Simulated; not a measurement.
Starting geometry of a relaxation of a model of amorphous hafnia (Hf₃₂O₆₄), as a machine-learned potential (CHGNet) left it. It is a model cell: composition and starting density were chosen by hand, and all elements were melted together.

```xyz
96
Lattice="10.9577 0.0000 0.0000 0.0000 10.9577 0.0000 0.0000 0.0000 10.9577" Properties=species:S:1:pos:R:3 pbc="T T T"
Hf     3.4797     4.1568     3.8289
Hf     4.7876     6.1620     1.7669
Hf     6.7390     5.2601     9.3686
Hf     8.0445     1.8518     3.1481
Hf     1.3021     7.8404     7.6213
Hf    10.9492     1.4082     1.5118
Hf     2.3276     7.0135     4.7147
Hf     3.6245     5.6306     7.9884
Hf    10.8705     9.1331     2.2335
Hf     8.2340     9.4293     5.0161
Hf     5.7892     3.1856     0.8909
Hf     3.0156     2.1072     9.6296
Hf     9.4009     4.2508     0.4903
Hf     0.1768     3.5481     4.4320
Hf     5.9738     8.1331     8.0764
Hf     5.6351     0.3090     8.6449
Hf     0.9779    10.6311     9.8100
Hf     8.9047     5.9460     6.6971
Hf     3.2298    10.5076     6.5719
Hf     6.0256     7.0183     4.8606
Hf     2.5814     0.6032     3.6281
Hf     5.6989    10.6571     3.1763
Hf     0.8266     5.9412     1.8992
Hf     6.2783     3.5472     6.3977
Hf     8.2720     2.3056     8.7655
Hf     0.3524     3.5205     8.1858
Hf     0.1189     0.7247     6.8738
Hf     8.1892    10.2570     0.3009
Hf     8.1274     5.0147     3.6269
Hf     9.8539     7.3931    10.6767
Hf     4.4069     9.7788     0.3389
Hf     9.3311     9.1516     7.9679
O      7.4452     0.2353     4.2017
O      3.8782    10.7483     2.1817
O      0.7632     2.9227     6.1660
O      6.6510     1.7718     7.4831
O      3.8049     1.0899     7.9020
O      8.4340     5.8539    10.5427
O      1.6624     0.4074     5.4557
O      7.0063     5.3234     5.6083
O      9.0969     8.5601     1.2123
O      9.7467     5.5502     2.4751
O      4.1002     6.3459     4.0048
O     10.2008    10.8276     8.6360
O      9.6045     9.3708     3.6590
O      2.8068     5.5984     1.7474
O      1.5514     1.3794     0.0296
O      2.1556     6.1155     6.4980
O      8.1452     7.3321     5.0857
O      4.9401     7.0318     6.6067
O      9.7541     2.1748     7.4049
O      4.4899     3.6902     5.4243
O      7.8524     4.1571     7.8111
O      5.1680     6.5910     9.1545
O      5.6807     9.3931     9.6840
O      1.0165     7.6411     3.3441
O      9.9607     3.1110     9.8206
O     10.4595     5.1869     7.7548
O      6.2006     8.9351     4.2340
O      1.5843     9.9412     7.7929
O      6.5444     6.1918     3.0350
O      7.9398     3.6992     2.0092
O      7.2878     3.3477    10.3214
O      0.0172     8.3307     9.2274
O      6.5025    10.0601     1.3630
O      4.6347     0.7763    10.3003
O     10.6324    10.4570     0.4325
O     10.1317     1.9917     3.5783
O      7.5866     6.7578     8.0767
O      9.6677     4.7808     5.0654
O      0.5529     7.7057     0.9374
O      2.4636     8.6213     5.8787
O      5.2836     4.3222     8.0269
O      0.0831     3.4096     1.5736
O      5.8301     5.2203     0.3522
O      4.8775     4.0371     2.5009
O      7.4922     3.1519     4.5632
O      1.5132     5.0777     3.9872
O      2.2843     2.5457     3.5376
O      8.4467     8.8354     9.7713
O      0.9740    10.9062     2.6264
O      7.5567     0.5678     9.6754
O      4.2049     0.0774     4.7579
O      9.6937    10.3575     6.1942
O      7.5114     9.2139     7.0616
O      4.9416     9.7924     7.3142
O      2.3994     3.9282     8.6487
O      1.2158     1.4770     8.5131
O      2.6362     9.7652    10.4584
O     10.9104     5.5549     0.0591
O     10.2492     7.6378     6.8646
O      6.1653     1.5987     2.3054
O      4.1064     3.1567    10.8857
O      8.9239     1.0348     1.3776
O      2.5243     6.9947     8.8741
O      4.5236     7.9990     1.2163
```

All values below come from PBE, scalar-relativistic without spin-orbit coupling (plane waves to 420 eV, PAW). Sampling: the zone centre alone; Fermi-Dirac width 0.02 eV; no spin polarisation. The cell may change its volume and shape.

Neighbours within Hf-Hf 3.34 Å, Hf-O 2.68 Å, O-O 1.58 Å count as bonded. Two cations that share two anions don't count as bonded, nor two that share one unless they lie closer than Hf-Hf 3.25 Å.

Task: What does the relaxation do?

Result: The energy falls by 10 meV/atom in 10 steps, and the largest force component goes from 0.49 to 0.019 eV/Å. The calculation finished and met its thresholds. The volume changes by -0.3 %, to 1312.2 Å³ (the energy change holds a step of up to some meV/atom where a fresh plane-wave basis is taken at the new cell). Stress components of up to 0.0 GPa stay. Mean coordination at one set of cut-offs (metal atoms count anions alone where O, N, F or Cl are present): Hf 6.09 to 6.06, O 3.05 to 3.03.

Task: Which 12 atoms move most, and how (Å, apart from the cell's own change and a common shift)?

Result: 
```csv
atom,dx,dy,dz
O49,-0.06,0.13,0.19
O76,0.15,0.04,0.09
O85,-0.06,0.11,0.12
O74,0.00,-0.05,-0.14
O46,0.09,-0.11,0.03
Hf16,0.04,-0.10,-0.08
O89,-0.08,-0.09,0.04
O79,0.02,0.00,-0.13
O61,0.09,0.09,-0.03
O37,0.06,-0.04,-0.10
O66,0.01,-0.07,-0.09
Hf12,0.09,-0.01,-0.07
```
